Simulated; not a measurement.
Surface: Si(100) 2x1 dimer surface, one row of 4 dimers, 5 layers, bottom layer H-capped and fixed, every top atom capped by H; cell 7.7 x 15.3 Å; one H replaced by OH; about 7 Å thick over its heavy atoms, 24 atoms held; the lower dihydride is canted and the layers over it are shifted sideways by a few tenths of an Å, alike in all states. Method: PBE-D3(BJ) (plane waves to 420 eV, PAW). Sampling: 2x1x1 k points. The slab states were run without spin polarisation. A thicker slab, a larger cell or a denser mesh can move such energies by a tenth of an eV or more. All energies are electronic energies at 0 K, without vibrations. Relaxed states are local minima reached from one prepared geometry each.

One HCl a cell is brought to Si(100)-2x1:H with one OH. Relaxed result near the molecule:

| atom | x (Å) | y (Å) | z (Å) |
|---|---|---|---|
| H(31) | 4.639 | 4.439 | 9.011 |
| Si(34) | 4.072 | 8.316 | 7.576 |
| H(60) | 1.138 | 8.322 | 9.014 |
| O(63) | 4.736 | 8.271 | 9.148 |
| H(64) | 4.868 | 9.140 | 9.558 |
| Cl(a0) | 3.043 | 6.441 | 10.923 |
| H(a1) | 3.854 | 7.228 | 10.230 |

Q: What is the adsorption energy against the free HCl and the slab before, and how much of it is dispersion?

A: -0.35 eV (negative: bound); the D3 term gives -0.17 eV of it. Hydrogen-bond contacts: H(a1)...O(63) 1.74 Å.
